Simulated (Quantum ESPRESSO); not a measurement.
**Quantum ESPRESSO run on Tl (P6_3/mmc, 4 atoms in the cell): self-consistent single point**

Level of theory: PBE, PseudoDojo standard norm-conserving (PBE) pseudopotentials (plane waves; Quantum ESPRESSO).

This input was run:

```fortran
&control
 calculation = 'scf',
 prefix = 'pwscf',
 outdir = './tmp/',
 pseudo_dir = './',
 tprnfor = .true.,
 tstress = .true.,
/
&system
 ibrav = 4,
 A = 3.5086397848,
 C = 11.2656000000,
 nat = 4,
 ntyp = 1,
 ecutwfc = 65,
 occupations = 'smearing',
 smearing = 'marzari-vanderbilt',
 degauss = 0.0036749,
/
&electrons
 conv_thr = 1e-10,
/
ATOMIC_SPECIES
Tl   204.3800  Tl.upf
ATOMIC_POSITIONS crystal
Tl    0.0000000000    0.0000000000    0.0000000000
Tl    0.0000000000    0.0000000000    0.5000000000
Tl    0.3333333333    0.6666666667    0.2500000000
Tl    0.6666666667    0.3333333333    0.7500000000
K_POINTS automatic
9 9 3  0 0 0
```

Output, abridged:

```
     G-vector sticks info
     --------------------
     sticks:   dense  smooth     PW     G-vecs:    dense   smooth      PW
     Sum         793     793    235                57289    57289    8993

     bravais-lattice index     =            4
     lattice parameter (alat)  =       6.6304  a.u.
     unit-cell volume          =     810.5114 (a.u.)^3
     number of atoms/cell      =            4
     number of atomic types    =            1
     number of electrons       =        52.00
     number of Kohn-Sham states=           31
     kinetic-energy cutoff     =      65.0000  Ry
     charge density cutoff     =     260.0000  Ry
     scf convergence threshold =      1.0E-10
     mixing beta               =       0.7000
     number of iterations used =            8  plain     mixing
     Exchange-correlation= PBE
                           (   1   4   3   4   0   0   0)

     crystal axes: (cart. coord. in units of alat)
               a(1) = (   1.000000   0.000000   0.000000 )
               a(2) = (  -0.500000   0.866025   0.000000 )
               a(3) = (   0.000000   0.000000   3.210817 )

     reciprocal axes: (cart. coord. in units 2 pi/alat)
               b(1) = (  1.000000  0.577350 -0.000000 )
               b(2) = (  0.000000  1.154701  0.000000 )
               b(3) = (  0.000000 -0.000000  0.311447 )

     ./Tl.upf
     Pseudo is Norm-conserving + core correction, Zval = 13.0
     Using radial grid of 2026 points,  8 beta functions with:

     atomic species   valence    mass     pseudopotential
     Tl               13.00   204.38000     Tl( 1.00)

     24 Sym. Ops., with inversion, found (12 have fractional translation)

   Cartesian axes

     site n.     atom                  positions (alat units)
         1        Tl     tau(   1) = (   0.0000000   0.0000000   0.0000000  )
         2        Tl     tau(   2) = (   0.0000000   0.0000000   1.6054085  )
         3        Tl     tau(   3) = (  -0.0000000   0.5773503   0.8027042  )
         4        Tl     tau(   4) = (   0.5000000   0.2886751   2.4081127  )

     number of k points=    24  Marzari-Vanderbilt smearing, width (Ry)=  0.0037
                       cart. coord. in units 2pi/alat
        k(    1) = (   0.0000000   0.0000000   0.0000000), wk =   0.0082305
        k(    2) = (   0.0000000   0.0000000   0.1038157), wk =   0.0164609
        k(    3) = (   0.0000000   0.1283001   0.0000000), wk =   0.0493827
   [... 21 lines left out ...]

     Dense  grid:    57289 G-vectors     FFT dimensions: (  36,  36, 120)

     Initial potential from superposition of free atoms

     starting charge      51.9801, renormalised to      52.0000

     Self-consistent Calculation

     iteration #  1     ecut=    65.00 Ry     beta= 0.70
     Davidson diagonalization with overlap
     ethr =  1.00E-02,  avg # of iterations =  3.1

     Threshold (ethr) on eigenvalues was too large:
     Diagonalizing with lowered threshold

     Davidson diagonalization with overlap
     ethr =  2.97E-05,  avg # of iterations =  7.1

     total energy              =    -484.54677424 Ry
     estimated scf accuracy    <       0.02108822 Ry

     iteration #  2     ecut=    65.00 Ry     beta= 0.70
     Davidson diagonalization with overlap
     ethr =  4.06E-05,  avg # of iterations =  2.0

     total energy              =    -484.55258240 Ry
     estimated scf accuracy    <       0.00240585 Ry

     iteration #  3     ecut=    65.00 Ry     beta= 0.70
     Davidson diagonalization with overlap
     ethr =  4.63E-06,  avg # of iterations =  2.0

     total energy              =    -484.55302962 Ry
     estimated scf accuracy    <       0.00008907 Ry

   [... 5 blocks of this kind left out ...]

     iteration #  9     ecut=    65.00 Ry     beta= 0.70
     Davidson diagonalization with overlap
     ethr =  7.44E-13,  avg # of iterations =  5.4

     total energy              =    -484.55306361 Ry
     estimated scf accuracy    <          1.1E-10 Ry

     iteration # 10     ecut=    65.00 Ry     beta= 0.70
     Davidson diagonalization with overlap
     ethr =  2.02E-13,  avg # of iterations =  2.1

     End of self-consistent calculation

          k = 0.0000 0.0000 0.0000 (  7237 PWs)   bands (ev):

    -1.6220  -1.5218  -1.4989  -1.4757  -1.4757  -1.4487  -1.4487  -1.4382
    -1.4080  -1.4080  -1.3837  -1.3837  -1.2732  -1.2732  -1.1580  -1.1580
    -1.1241  -1.1241  -1.0009  -1.0009   0.3821   1.7235   1.7458   4.9239
     7.4454  13.2274  13.2417  17.7913  17.7913  18.7087  18.7093

          k = 0.0000 0.0000 0.1038 (  7224 PWs)   bands (ev):

    -1.6062  -1.5647  -1.4649  -1.4616  -1.4616  -1.4430  -1.4408  -1.4408
    -1.4222  -1.4222  -1.4041  -1.4041  -1.2474  -1.2474  -1.2001  -1.2001
    -1.0743  -1.0743  -1.0216  -1.0216   0.5275   0.9748   2.7905   4.0553
     8.6060  10.7427  15.9491  17.9089  17.9089  18.2398  18.2398

   [... 22 blocks of this kind left out ...]

     the Fermi energy is    10.0684 ev

!    total energy              =    -484.55306361 Ry
     estimated scf accuracy    <          6.8E-13 Ry
     smearing contrib. (-TS)   =      -0.00008192 Ry
     internal energy E=F+TS    =    -484.55298169 Ry

     The total energy is F=E-TS. E is the sum of the following terms:
     one-electron contribution =     -85.45302285 Ry
     hartree contribution      =      84.82888532 Ry
     xc contribution           =    -151.53025533 Ry
     ewald contribution        =    -332.39858882 Ry

     convergence has been achieved in  10 iterations

     Forces acting on atoms (cartesian axes, Ry/au):

     atom    1 type  1   force =     0.00000000    0.00000000   -0.00000000
   [... zero for the other atoms too ...]

     Total force =     0.000000     Total SCF correction =     0.000000

          total   stress  (Ry/bohr**3)                   (kbar)     P=        9.94
   0.00006324   0.00000000   0.00000000            9.30        0.00        0.00
   0.00000000   0.00006324  -0.00000000            0.00        9.30       -0.00
  -0.00000000  -0.00000000   0.00007632           -0.00       -0.00       11.23

   JOB DONE.
```

The run converged in 10 iterations.

The starting cell comes from a database of computed structures (which also holds hypothetical and non-ambient phases and stackings), without a prior relaxation at this level.

Cost on one core of a shared machine: roughly 2 min.
